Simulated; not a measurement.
For bcc Ca (high-temperature phase), r²SCAN (plane waves, PAW) gives:

| Property | Value |
|---|---|
| lattice constant a | 4.425 Å |
| cohesive energy | 2.07 eV/atom |

Q: What does PBE0 (plane waves, PAW) give for the same quantities?

A: 
- lattice constant a: 4.458 Å (rises by 0.7 %)
- cohesive energy: 1.75 eV/atom (drops by 0.32 eV/atom)

Changes are worked out from the printed values.

Unless a cell is named, each level is at its own relaxed cell (r²SCAN 43.32, PBE0 44.28 Å³/atom).

Caveats: symmetry holds this phase in the static calculation, where it need not be a minimum (r²SCAN, PBE0). The program's density-functional and Hartree–Fock values are scalar-relativistic unless marked +SOC, with PAW data made under PBE.
